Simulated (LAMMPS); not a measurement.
LAMMPS 22 Jul 2025, classical MD, BKS: SiO2, 1536 atoms.

```
Quantity                                                                                                   Result
-----------------------------------------------  ----------------------------------------------------------------
task                                                                                                      MD, nve
potential                                                                                                     BKS
copies of the repeat unit                                                                                   4×4×4
shape (slab and sphere leave vacuum in the box)                                                              bulk
steps                                                                                                         200
timestep                                                                                                     1 fs
neighbor skin                                                                                                 2 Å
neigh_modify                                                                            every 1 delay 0 check yes
thermo                                                                                                         50
kspace_style                                                                                                 pppm
pair cutoff                                                                                                  10 Å
newton                                                                                               on (default)
atom_modify sort (bins of 2 Å where set)                                                           1000 (default)
comm_style                                                                                        brick (default)
box                                                                                          29.2 × 29.2 × 29.2 Å
start                                            generated ideal β-cristobalite lattice, warmed in an untimed run
```

All runs start from one configuration, warmed at this fixed volume for 1000 steps under a thermostat at 100 K. The reference run has a mean temperature of 104 K and a mean pressure of -0.8 GPa.

Differences are taken against the run with kspace_accuracy = 1e-08, kspace_modify order 7; no run here is proven converged. One run each, on a shared machine, so no times are given.

Measured:

```tsv
setting	k-space grid	energy against the reference	difference in forces on 48 atoms (largest component)
the reference	72×72×72	—	—
kspace_accuracy = 1e-06, kspace_modify order 5 diff ik (default)	60×60×60	+0.0031 meV/atom	0.021 meV/Å
kspace_accuracy = 1e-05, kspace_modify order 5 diff ik (default)	36×36×36	+0.035 meV/atom	0.22 meV/Å
kspace_accuracy = 0.0001, kspace_modify order 5 diff ik (default)	24×24×24	+0.25 meV/atom	0.95 meV/Å
kspace_accuracy = 0.01, kspace_modify order 5 diff ik (default)	9×9×9	+26 meV/atom	62 meV/Å
kspace_accuracy = 0.1, kspace_modify order 5 diff ik (default)	4×4×4	+540 meV/atom	780 meV/Å
```

**Question.** How far does the result lie from the reference with kspace_accuracy = 0.001, kspace_modify order 5 diff ik (default)?

**Answer.** k-space grid: 15×15×15; energy against the reference: +2.4 meV/atom; difference in forces on 48 atoms (largest component): 7.0 meV/Å. Total energies are compared; such shifts often cancel in part in energy differences. Energies and forces are those of the first step; by LAMMPS's own estimate the reference reaches a relative force accuracy of 4e-07.
